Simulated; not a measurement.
Given:

```
CELL_PARAMETERS angstrom
      0.00000     2.95260     2.95260
      2.95260     0.00000     2.95260
      2.95260     2.95260     0.00000
ATOMIC_POSITIONS crystal
  I  0.00000 0.00000 0.00000
  Ag 0.50000 0.50000 0.50000
```

No spin polarisation.

The values are results of PBEsol, PAW, 420 eV (scalar-relativistic without spin-orbit coupling), not measurements. Settings: 10×10×10 k-points, 0.05 eV Fermi–Dirac smearing.

Problem. What is the computed hole mass (degenerate bands, along [100])?

Solution. 0.18, 2.4 mₑ (at L).

Problem. Estimate the electron mass.

Solution. 0.46 mₑ along k, 0.21 mₑ across (at X).

With I present, leaving out spin-orbit coupling can change the band edges. The levels and masses belong to the bands next to the band gap. Load acts through the strain it causes; cell and atoms are relaxed under it. Effective masses come from finite differences of ±0.01 Å⁻¹. Along k means along the line from Γ to the band edge. Whether these cells are dynamically stable was not tested. The cell was made from AgI in the rock salt structure (space group Fm-3m, No. 225; a model cell, its experimental status unchecked) by this change: pressure 2.1 GPa. This is not the structure that AgI has at room temperature and ambient pressure.
